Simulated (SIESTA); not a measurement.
Input and output of a self-consistent single point for LaI3 (Cmcm, 8 atoms in the cell) (SIESTA)

Computed with GGA PBEsol, numerical atomic orbitals DZP, PseudoDojo PBEsol standard norm-conserving potentials (rewritten from UPF to PSML) run with SIESTA.

The input file:

```
# files in the folder: La.psml I.psml (PseudoDojo PBEsol standard)
SystemName  LaI3
SystemLabel LaI3

NumberOfAtoms                8
NumberOfSpecies              2
%block ChemicalSpeciesLabel
  1 57 La
  2 53 I
%endblock ChemicalSpeciesLabel
LatticeConstant              1.0 Ang
%block LatticeVectors
     2.227615000   -7.314680000    0.000000000
     2.227615000    7.314680000    0.000000000
     0.000000000    0.000000000   10.161190000
%endblock LatticeVectors
AtomicCoordinatesFormat      Ang
%block AtomicCoordinatesAndAtomicSpecies
     2.227615000    3.546888332    2.540297500  1
     2.227615000   -3.546888332    7.620892500  1
     2.227615000   -2.168217446    4.406908103  2
     2.227615000    2.168217446    5.754281897  2
     2.227615000    2.168217446    9.487503103  2
     2.227615000   -2.168217446    0.673686897  2
     2.227615000    6.059188325    7.620892500  2
     2.227615000   -6.059188325    2.540297500  2
%endblock AtomicCoordinatesAndAtomicSpecies

XC.functional                GGA
XC.authors                   PBEsol
PAO.BasisSize                DZP
PAO.EnergyShift              0.01 Ry
MeshCutoff                   400 Ry
%block kgrid.MonkhorstPack
    7   0   0  0.0
    0   7   0  0.0
    0   0   3  0.0
%endblock kgrid.MonkhorstPack
OccupationFunction           FD
ElectronicTemperature        10 K

MaxSCFIterations             150
SCF.Mixer.Method             Broyden
SCF.Mixer.Weight             0.25
SCF.Mixer.History            6
SCF.DM.Tolerance             1.0E-04
Diag.ParallelOverK           true
WriteForces                  true
```

Output (repeated stretches shortened):

```
reinit: Reading from file input.fdf

reinit: System Name: LaI3
reinit: System Label: LaI3

coor:   Atomic-coordinates input format  =     Cartesian coordinates
coor:                                          (in Angstroms)

siesta: Atomic coordinates (Bohr) and species
siesta:      4.20958   6.70265   4.80047  1        1
siesta:      4.20958  -6.70265  14.40140  1        2
siesta:      4.20958  -4.09734   8.32785  2        3
siesta:      4.20958   4.09734  10.87402  2        4
siesta:      4.20958   4.09734  17.92878  2        5
siesta:      4.20958  -4.09734   1.27308  2        6
siesta:      4.20958  11.45021  14.40140  2        7
siesta:      4.20958 -11.45021   4.80047  2        8

siesta: System type = bulk

initatomlists: Number of atoms, orbitals, and projectors:      8   116   256

siesta: ******************** Simulation parameters ****************************
redata: Spin configuration                          = none
redata: Time-Reversal Symmetry                      = T
redata: Number of Atomic Species                    =        2
redata: Mesh Cutoff                                 =   400.0000 Ry
redata: Net charge of the system                    =     0.0000 |e|
redata: Min. number of SCF Iter                     =        0
redata: Max. number of SCF Iter                     =      150
redata: SCF convergence failure will abort job
redata: SCF mix quantity                            = Hamiltonian
redata: Mix DM or H after convergence               =   F
redata: Recompute H after scf cycle                 =   F
redata: Mix DM in first SCF step                    =   T
redata: No kicks to SCF
redata: DM Mixing Weight for Kicks                  =     0.5000
redata: Require Harris convergence for SCF          =   F
redata: Harris energy tolerance for SCF             =     0.000100 eV
redata: Require DM convergence for SCF              =   T
redata: DM tolerance for SCF                        =     0.000100
redata: Require EDM convergence for SCF             =   F
redata: EDM tolerance for SCF                       =     0.001000 eV
redata: Require H convergence for SCF               =   T
redata: Hamiltonian tolerance for SCF               =     0.001000 eV
redata: Require (free) Energy convergence for SCF   =   F
redata: (free) Energy tolerance for SCF             =     0.000100 eV
redata: Using DFT-D3 dispersion                     =   F
redata: Using Saved Data (generic)                  =   F
redata: Method of Calculation                       = Diagonalization
redata: Electronic Temperature                      =    10.0000 K
redata: Number of TDED substeps                     =        3
redata: Dynamics option                             = Single-point calculation
redata: Save all siesta data in one NC              =   F
redata: ***********************************************************************

%block SCF.Mixers
  Broyden
%endblock SCF.Mixers

%block SCF.Mixer.Broyden
  # Mixing method
  method broyden

  # Mixing options
  weight 0.2500
  weight.linear 0.2500
  weight.prime 0.2500
  history 6
%endblock SCF.Mixer.Broyden

DM_history_depth set to one: no extrapolation allowed by default for geometry relaxation
Size of DM history Fstack: 1
Total number of electrons:    64.000000
Total ionic charge:    64.000000

* ProcessorY, Blocksize:    1  64

* Orbital distribution balance (max,min):   116   116

 Kpoints in:           84 . Kpoints trimmed:           74

siesta: k-grid: Number of k-points = 74
siesta: k-points from Monkhorst-Pack grid
siesta: k-cutoff (effective) =    15.242 Ang
siesta: k-point supercell and displacements
siesta: k-grid:     7     0     0      0.000
siesta: k-grid:     0     7     0      0.000
siesta: k-grid:     0     0     3      0.000

diag: Algorithm                                     = D&C
diag: Parallel over k                               =   F
diag: Use parallel 2D distribution                  =   F
diag: Parallel block-size                           = 64
diag: Parallel distribution                         =     1 x     1
diag: Used triangular part                          = Lower
diag: Absolute tolerance                            =  0.100E-15
diag: Orthogonalization factor                      =  0.100E-05
diag: Memory factor                                 =  1.0000

superc: Internal auxiliary supercell:     5 x     5 x     3  =      75
superc: Number of atoms, orbitals, and projectors:    600   8700  19200

                        Single-point calculation

superc: Internal auxiliary supercell:     5 x     5 x     3  =      75
superc: Number of atoms, orbitals, and projectors:    600   8700  19200

outcell: Unit cell vectors (Ang):
        2.227615   -7.314680    0.000000
        2.227615    7.314680    0.000000
        0.000000    0.000000   10.161190

outcell: Cell vector modules (Ang)   :    7.646359    7.646359   10.161190
outcell: Cell angles (23,13,12) (deg):     90.0000     90.0000    146.1248
outcell: Cell volume (Ang**3)        :    331.1388
new_DM -- step:     1
Initializing Density Matrix...

Attempting to read DM from file... Failed...
DM filled with atomic data:

InitMesh: MESH = 90 x 90 x 180 = 1458000
InitMesh: Mesh cutoff (required, used) =   400.000   418.405 Ry

stepf: Fermi-Dirac step function

        iscf     Eharris(eV)        E_KS(eV)     FreeEng(eV)     dDmax    Ef(eV) dHmax(eV)
   scf:    1    -4036.451255    -4026.880632    -4026.880632  1.605616 -3.911061  3.654928
   scf:    2    -4027.770106    -4027.424429    -4027.424429  0.060164 -4.545340  1.595279
   scf:    3    -4027.628282    -4027.540216    -4027.540216  0.035905 -4.967019  0.551880
   scf:    4    -4027.584049    -4027.565518    -4027.565518  0.023594 -3.581140  0.087826
   scf:    5    -4027.568474    -4027.567278    -4027.567278  0.007138 -3.639446  0.015092
   scf:    6    -4027.567314    -4027.567344    -4027.567344  0.000964 -3.635049  0.019520
   scf:    7    -4027.567373    -4027.567369    -4027.567369  0.000400 -3.639907  0.002691
   scf:    8    -4027.567374    -4027.567372    -4027.567372  0.000244 -3.640051  0.002145
   scf:    9    -4027.567374    -4027.567373    -4027.567373  0.000129 -3.640559  0.001217
   scf:   10    -4027.567373    -4027.567373    -4027.567373  0.000087 -3.640842  0.000788

SCF Convergence by DM+H criterion
max |DM_out - DM_in|         :     0.0000872261
max |H_out - H_in|      (eV) :     0.0007877358
SCF cycle converged after 10 iterations

Using DM_out to compute the final energy and forces

siesta: E_KS(eV) =            -4027.5674

siesta: E_KS - E_eggbox =     -4027.5674

siesta: Atomic forces (eV/Ang):
     1   -0.000000    0.026453   -0.000000
     2   -0.000000   -0.026453    0.000000
     3   -0.000000   -0.049946    0.023664
     4   -0.000000    0.049946   -0.023664
     5   -0.000000    0.049946    0.023664
     6   -0.000000   -0.049946   -0.023664
     7    0.000000   -0.013247   -0.000000
     8    0.000000    0.013247    0.000000
   Tot   -0.000000    0.000000    0.000000
   Max    0.049946
   Res    0.024125    sqrt( Sum f_i^2 / 3N )
   Max    0.049946    constrained

Stress tensor Voigt[x,y,z,yz,xz,xy] (kbar):       24.99       20.24       30.00       -0.00        0.00        0.00
(Free)E + p*V (eV/cell)    -4032.7502
Target enthalpy (eV/cell)    -4027.5674

siesta: Program's energy decomposition (eV):
siesta: Ebs     =      -863.174336
siesta: Eions   =      6152.994049
siesta: Ena     =      1673.898718
siesta: Ekin    =       953.324451
siesta: Enl     =       546.639201
siesta: Eso     =         0.000000
siesta: Edftu   =         0.000000
siesta: DEna    =        49.387895
siesta: DUscf   =         0.886341
siesta: DUext   =         0.000000
siesta: Ex      =      -987.790081
siesta: Ec      =      -110.919849
siesta: Exc     =     -1098.709930
siesta: Eharris =     -4027.567373
siesta: Etot    =     -4027.567373
siesta: FreeEng =     -4027.567373

siesta: Atomic forces (eV/Ang):
siesta:      1   -0.000000    0.026453   -0.000000
siesta:      2   -0.000000   -0.026453    0.000000
siesta:      3   -0.000000   -0.049946    0.023664
siesta:      4   -0.000000    0.049946   -0.023664
siesta:      5   -0.000000    0.049946    0.023664
siesta:      6   -0.000000   -0.049946   -0.023664
siesta:      7    0.000000   -0.013247   -0.000000
siesta:      8    0.000000    0.013247    0.000000
siesta: ----------------------------------------
siesta:    Tot   -0.000000    0.000000    0.000000

siesta: Stress tensor (static) (eV/Ang**3):
siesta:     0.015595    0.000000    0.000000
siesta:     0.000000    0.012635   -0.000000
siesta:     0.000000   -0.000000    0.018724

siesta: Cell volume =        331.138771 Ang**3

siesta: Pressure (static):
siesta:                Solid            Molecule  Units
siesta:          -0.00017047         -0.00017745  Ry/Bohr**3
siesta:          -0.01565145         -0.01629266  eV/Ang**3
siesta:         -25.07639293        -26.10371644  kBar
```

The run converged in 10 iterations.

The starting cell comes from a database of computed structures (which also holds hypothetical and non-ambient phases and stackings), without a prior relaxation at this level. Values carry the incompleteness of an atom-centred basis.

Cost on one core of a shared machine: roughly 3 min.
